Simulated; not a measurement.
Starting structure for the (10-12) surface of hcp Zr in its 1x1 cell, outermost plane spacing 0.63 Å in the ideal cut (one of several cuts of this face).

```
CELL_PARAMETERS angstrom
      3.23249     0.00000     0.00000
      0.00000     7.62078     0.00000
      0.00000     0.00000    26.50000
ATOMIC_POSITIONS crystal
  Zr 0.50000 0.02510 0.30889
  Zr 0.50000 0.43514 0.33278
  Zr 0.00000 0.75522 0.38056
  Zr 0.00000 0.16527 0.40444
  Zr 0.50000 0.48535 0.45222
  Zr 0.50000 0.89539 0.47611
  Zr 0.00000 0.21547 0.52389
  Zr 0.00000 0.62551 0.54778
  Zr 0.50000 0.94559 0.59556
  Zr 0.50000 0.35563 0.61944
  Zr 0.00000 0.67572 0.66722
  Zr 0.00000 0.08576 0.69111
```

Calculation: PBE (plane waves to 420 eV, PAW).

Slab: 12 atoms, 10.1 Å thick at the start (thin: gaps and levels are the slab's own); k 12x5x1, smearing 0.1 eV, dipole-corrected; all atoms relaxed; symmetry of the start imposed; no spin, no spin-orbit, no U.

Which atoms move most when this structure relaxes, how far, and what energy is gained?

the energy falls by 0.29 eV. Moves over a fifth of the largest (Å, atoms counted from 1):

```
atom    Δx     Δy     Δz
----  ----  -----  -----
Zr1   0.00  -0.32   0.28
Zr12  0.00   0.32  -0.28
Zr3   0.00  -0.19   0.09
Zr10  0.00   0.19  -0.09
Zr2   0.00  -0.12   0.04
Zr11  0.00   0.12  -0.04
Zr5   0.00  -0.10   0.07
Zr8   0.00   0.10  -0.07
```

Path of the relaxation:

```tsv
step	E − E_final (eV)	largest force component (eV/Å)
1	0.290	0.794
2	0.091	0.413
3	0.040	0.278
4	0.009	0.059
5	0.002	0.045
6	0.000	0.014
```
